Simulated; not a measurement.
Checking a run of the unnamed code on Al2FeO4 (P1, 14 atoms in the cell). The aim is a self-consistent single point with DFT, PBEsol, plane waves, default PAW files made with PBE.

Cell that was meant: a = 5.7670 Å, b = 5.7670 Å, c = 5.7670 Å, α = 60.00°, β = 60.00°, γ = 60.00°.

Part of the input:

Unnamed-code input:
```yaml
    - [4.077895, 0.000000, 4.077895]
    - [4.077895, 4.077895, 0.000000]
  atoms:
    - { symbol: Fe, position: [0.749431, 0.748443, 0.752952] }
    - { symbol: Fe, position: [0.508995, 0.499853, 0.495019] }
    - { symbol: Al, position: [0.126547, 0.124786, 0.120063] }
    - { symbol: Al, position: [0.624610, 0.126735, 0.122058] }
    - { symbol: Al, position: [0.126127, 0.126959, 0.629048] }
[...]
hamiltonian:
  xc: pbesol
  pseudopotentials: { kind: paw }
scf:
  occupations: { method: fermi_dirac, width: 0.1 }
output:
  forces: true
```

The program printed (abridged):

```
WARN basis.ecutwfc = 420 eV, the default
WARN dft: RAYON_NUM_THREADS=1 ignored (pool sized by the plan → 1); use --threads N
   [... lines left out ...]
PAW frozen core: O, regenerated for the run's functional, and the local potential with it
Initial density: superposition of atomic densities (neutral atoms: chi_scale 0, normalization atom), corrected by the library's trained network
Initial wavefunctions: pseudopotential atomic-orbital guess
Eigensolver: davidson
Functional: x = pbesol(κ = 0.804, μ = 0.12345679012345678), c = pbesol(β = 0.046)
SCF iter   1: F=—  HF=-15492.483719 eV  |F-HF|=—  |Δ(HF+E_count)|=         —  Δρ=1.71e-2  dr2=2.83e-1  ethr=1.77e-3  ⟨swp⟩=6.9  Hψ=3538  notcnv=0  defer=34
all-band conjugate gradients solve this SCF's bands
preconditioner: auto → Kerker (q_TF=auto, 2.557 Å⁻¹)
SCF iter   2: F=—  HF=-15492.411330 eV  |F-HF|=—  |Δ(HF+E_count)|=   7.24e-2  Δρ=5.31e-3  dr2=3.43e-2  ethr=3.07e-4  ⟨swp⟩=3.0  Hψ=1594  notcnv=0  defer=55
   [... lines left out ...]
SCF iter  10: F=—  HF=-15492.403281 eV  |F-HF|=—  |Δ(HF+E_count)|=   4.10e-7  Δρ=6.02e-5  dr2=1.63e-6  ethr=3.85e-9  ⟨swp⟩=2.4  Hψ=1195  notcnv=0  defer=55
SCF iter  11: F=—  HF=-15492.403281 eV  |F-HF|=—  |Δ(HF+E_count)|=   2.96e-7  Δρ=3.31e-5  dr2=4.89e-7  ethr=1.77e-9  ⟨swp⟩=1.0  Hψ=785  notcnv=0  defer=55
SCF iter  12: F=-15492.403281 eV  HF=-15492.403281 eV  |F-HF|=4.51e-8  |Δ(HF+E_count)|=   8.81e-8  Δρ=8.50e-6  dr2=6.92e-8  ethr=1.09e-10  ⟨swp⟩=13.1  Hψ=4004  notcnv=0
SCF 1 converged in 12 iterations: F = -15492.403281 eV  dr2 = 6.92e-8
Free energy (F): -15492.403281 eV
Internal energy: -15491.844950 eV  (E = F + TS)
E sigma→0 (E₀):  -15492.124115 eV
Entropy (-TS):   -0.558330 eV (-39.881 meV/atom)
Fermi energy:    10.628943 eV
--- Forces (eV/Å), atoms counted from 1 ---
  atom   1  Fe    -0.14743187    -0.07153731     0.04300321
  atom   2  Fe     0.11398802    -0.37813004     0.06850875
  atom   3  Al     0.38475109     0.45227714    -0.28781758
  atom   4  Al     0.26074711     0.27712126    -0.32842062
  atom   5  Al    -0.58476457    -0.32359827    -0.06165436
  atom   6  Al     0.62128366     0.09360356     0.05223308
  atom   7  O     -0.22176766     0.52177261     0.18752775
   [... lines left out ...]
  atom  14  O      0.31977388     0.29837883    -0.32024283
--- Stress (GPa, compression-positive) ---
       -5.999410      -0.906729       0.188492
       -0.906730      -9.021366       0.240194
        0.188492       0.240194      -8.518917
  P = ⅓ Tr σ = -7.8466 GPa (-78.466 kbar)
  The stress holds the Pulay correction. Without it, at fixed plane waves, as pw.x and ABINIT print it: P = -8.6610 GPa
```

Question: Can these results be used? Check the input.

Answer: The run is not sound. The fault is no spin polarisation for a cell with magnetic atoms. A run without spin cannot form moments, so any exchange energy of the magnetic state is missed. To fix it, switch spin polarisation on and give starting moments. The run converged in 12 iterations without an error; against the sound input the free energy goes up by 277 meV/atom, the pressure goes from -2.64 to -7.85 GPa and the largest force goes from 1.043 to 0.671 eV/Å.

The sound input it was made from differs as follows (other fixes are possible):
```diff
-    - { symbol: Fe, position: [0.749431, 0.748443, 0.752952] }
-    - { symbol: Fe, position: [0.508995, 0.499853, 0.495019] }
+    - { symbol: Fe, position: [0.749431, 0.748443, 0.752952], spin: 4.0 }
+    - { symbol: Fe, position: [0.508995, 0.499853, 0.495019], spin: 4.0 }
+magnetization:
+  spin_polarized: true
```

With that input, the run converged in 24 iterations: free energy E − TS (on the zero of these files) -15496.2879 eV; Fermi level (on the code's own zero) 11.31 eV; pressure -2.64 GPa; largest force (vector length) 1.043 eV/Å; size of the cell's spin moment 0.02 μB (DFT, PBEsol, plane waves, default PAW files made with PBE).

On the sound input: the starting cell comes from a database of published, mostly measured structures (it also holds non-ambient and calculated ones), without a prior relaxation at this level. Its atoms were displaced at random from the sites of space group no. 227. The magnetic order is the one reached from the typed start; others were not searched systematically. The typed start had both Fe moments parallel, but the run ended antiferromagnetic, with site moments of 3.08 and -3.07 μB on the two Fe atoms, so the cell's total moment nearly vanishes. The program warned that a starting moment was not kept. Forces in this geometry exceed 1 eV/Å. The unnamed code's pressure includes its estimate of the finite-basis (Pulay) stress. Without the estimate this run gives -3.46 GPa. Without a gap this mesh is coarse (it stands for a supercell whose shortest vector is 17 Å).
